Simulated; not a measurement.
Defect: Ti vacancy in TiAl (P4/mmm), neutral cell. The step: a nearby Ti atom hops onto the vacant site; the atom moves 2.73 Å along (0.00, -0.97, 0.00) of the unit cell; the moving atom starts with neighbours 4 Al at 2.83, 4 Al at 2.86; 2 Ti at 2.82, Ti at 2.91 Å and ends with 4 Al at 2.83, 4 Al at 2.86; 2 Ti at 2.82, Ti at 2.91 Å. DFT values are from the program (plane-wave PAW, 420 eV unless said) in a cell of 36 host sites, spin-restricted, static, with no finite-size correction. Forms of the defect that were not tried may lie lower. For the PBE band: the program found a first-order saddle point.

```json
[
 {"Level": "CHGNet universal potential (has no charge state), its own band", "Forward barrier (eV)": "1.04", "Cost of the band or of the saddle's single point": "-"},
 {"Level": "PBE, a 2×2×2 k-point mesh shifted by half a step, band relaxed", "Forward barrier (eV)": "1.32", "Cost of the band or of the saddle's single point": "about 40 core-minutes (a rough figure)"},
 {"Level": "PBE, a 4×4×4 k-point mesh shifted by half a step, same geometries", "Forward barrier (eV)": "1.20", "Cost of the band or of the saddle's single point": "around 4 core-minutes (rough)"},
 {"Level": "r2SCAN at 500 eV, a 2×2×2 k-point mesh shifted by half a step, same geometries", "Forward barrier (eV)": "(withheld)", "Cost of the band or of the saddle's single point": "very roughly 2.4 core-minutes"}
]
```

**Question.** Complete the blanks.

**Answer.** 
- r2SCAN at 500 eV, a 2×2×2 k-point mesh shifted by half a step, same geometries, Forward barrier (eV): 1.46

The program is a first-principles code.
